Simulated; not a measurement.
Starting structure for the (113) surface of germanium, 1 pair of surface atoms bonded, one H, on a paired Ge at depth 0.0 Å (bottom of the slab: built like the top, H on every dangling bond, free).

```yaml
crystal:
  lattice:
    - [8.14587, 0.00000, 0.00000]
    - [2.03647, 6.75420, 0.00000]
    - [0.00000, 0.00000, 30.00000]
  atoms:
    - { symbol: Ge, position: [0.09679, 0.00000, 0.31909] }
    - { symbol: Ge, position: [0.40321, 0.00000, 0.31909] }
    - { symbol: Ge, position: [0.40909, 0.36364, 0.33357] }
    - { symbol: Ge, position: [0.90909, 0.36364, 0.33357] }
    - { symbol: Ge, position: [0.13636, 0.45455, 0.37698] }
    - { symbol: Ge, position: [0.63636, 0.45455, 0.37698] }
    - { symbol: Ge, position: [0.54545, 0.81818, 0.39146] }
    - { symbol: Ge, position: [0.04545, 0.81818, 0.39146] }
    - { symbol: Ge, position: [0.27273, 0.90909, 0.43487] }
    - { symbol: Ge, position: [0.77273, 0.90909, 0.43487] }
    - { symbol: Ge, position: [0.68182, 0.27273, 0.44935] }
    - { symbol: Ge, position: [0.18182, 0.27273, 0.44935] }
    - { symbol: Ge, position: [0.40909, 0.36364, 0.49276] }
    - { symbol: Ge, position: [0.90909, 0.36364, 0.49276] }
    - { symbol: Ge, position: [0.81818, 0.72727, 0.50724] }
    - { symbol: Ge, position: [0.31818, 0.72727, 0.50724] }
    - { symbol: Ge, position: [0.54545, 0.81818, 0.55065] }
    - { symbol: Ge, position: [0.04545, 0.81818, 0.55065] }
    - { symbol: Ge, position: [0.95455, 0.18182, 0.56513] }
    - { symbol: Ge, position: [0.45455, 0.18182, 0.56513] }
    - { symbol: Ge, position: [0.68182, 0.27273, 0.60854] }
    - { symbol: Ge, position: [0.18182, 0.27273, 0.60854] }
    - { symbol: Ge, position: [0.09091, 0.63636, 0.62302] }
    - { symbol: Ge, position: [0.59091, 0.63636, 0.62302] }
    - { symbol: Ge, position: [0.81818, 0.72727, 0.66643] }
    - { symbol: Ge, position: [0.31818, 0.72727, 0.66643] }
    - { symbol: Ge, position: [0.13048, 0.09091, 0.68091] }
    - { symbol: Ge, position: [0.82407, 0.09091, 0.68091] }
    - { symbol: H, position: [0.05757, 0.93942, 0.27077] }
    - { symbol: H, position: [0.47272, 0.93942, 0.27077] }
    - { symbol: H, position: [0.38048, 0.47809, 0.28802] }
    - { symbol: H, position: [0.88048, 0.47809, 0.28802] }
    - { symbol: H, position: [0.16971, 0.15149, 0.72923] }
```

Method: PBE (plane waves to 420 eV, PAW).

Slab: 33 atoms, 13.8 Å thick at the start with caps and adatoms (thin: gaps and levels are the slab's own); k 4x4x1, smearing 0.025 eV, dipole-corrected; 4 atoms held, the rest relaxed; no symmetry held; spin-polarised, no spin-orbit, no U. Held atoms (counted from 1): 13, 14, 15, 16.

Which atoms move most when this structure relaxes, how far, and what energy is gained?

the energy falls by 1.11 eV. The run ends with a moment of 0.9 μB a cell, a value that depends on the mesh. In PBE it is, or lies within 0.01 eV a 1x1 cell of, the lowest of the 2 structures of its composition computed so far; larger cells were not tried. Moves over a fifth of the largest (Å, atoms counted from 1):

| atom | Δx | Δy | Δz |
|---|---|---|---|
| Ge25 | 0.11 | 0.45 | -0.48 |
| H33 | 0.20 | 0.19 | -0.34 |
| H29 | -0.14 | -0.11 | 0.29 |
| H30 | 0.07 | -0.14 | 0.25 |
| Ge28 | -0.15 | 0.13 | 0.21 |
| Ge1 | -0.03 | 0.09 | 0.16 |
| Ge2 | 0.01 | 0.04 | 0.14 |
| Ge27 | -0.07 | -0.05 | -0.13 |
| Ge23 | 0.05 | -0.13 | -0.01 |

Path of the relaxation:

| step | E − E_final (eV) | largest force component (eV/Å) |
|---|---|---|
| 1 | 1.107 | 0.723 |
| 2 | 0.481 | 0.441 |
| 3 | 0.281 | 0.543 |
| 4 | 0.103 | 0.474 |
| 5 | 0.032 | 0.243 |
| 7 | 0.004 | 0.052 |
| 9 | 0.000 | 0.013 |
